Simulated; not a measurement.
The parent structure is CsSnI3 in the cubic perovskite structure (space group Pm-3m, No. 221; a = 6.1305 Å). Axes: x, y, z lie along the cube axes.

Now apply this change: tensile biaxial strain of 2.40 % in the plane normal to [001], as in epitaxy on a mismatched substrate; the out-of-plane cell vector and the atoms relax.

All numbers come from an electronic-structure code, PBEsol, PAW, cutoff 420 eV, no spin-orbit coupling.

Task: Give the band edges at the high-symmetry points of the new zone, measured from its valence-band maximum.

Result: 
```csv
point,valence edge (eV),conduction edge (eV)
Γ,-2.15,2.08
X,-1.64,1.06
M,-0.91,0.75
Z,-1.42,1.11
R,-0.71,0.66
A,0.00,0.22
```

The gap is 0.22 eV, direct at A.

With I present, leaving out spin-orbit coupling can change the band edges. No phonon test of stability was made. Many cubic perovskites are stable only at high temperature; tilts and polar distortions were not tested. The zero or small gap of CsSnI3 can change with the level of theory. k-point labels follow each cell's own Brillouin zone.
